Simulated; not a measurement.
The reference is TlI in the CsCl type structure (space group Pm-3m, No. 221; a model cell).

```
TlI
1.0
    4.28610     0.00000     0.00000
    0.00000     4.28610     0.00000
    0.00000     0.00000     4.28610
Tl I
1 1
Direct
  0.00000   0.00000   0.00000
  0.50000   0.50000   0.50000
```

Cartesian axes are those of the cell as printed.

The values are results of PBE (PAW; 420 eV plane waves; no spin-orbit coupling), not measurements.

Now apply this change: every lattice vector is stretched by 2.16 %, atoms relaxed at fixed cell.

Question: Predict the stress tensor and what it implies for the stiffness.

Answer: Stress of the strained cell less that of the base (GPa, compression positive):
```
  -0.90    0.00    0.00
   0.00   -0.90    0.00
   0.00    0.00   -0.90
```

Then B = −ΔP/(ΔV/V₀) with ΔV/V₀ = 0.0662 gives secant stiffness values (nonlinear terms included at this strain): B ≈ 14 GPa.

As a check, the harmonic strain energy −½ V₀ Δσ:ε is 7.1 meV/atom; the computed energy rise is 7.9 meV/atom.

Whether these cells are dynamically stable was not tested.
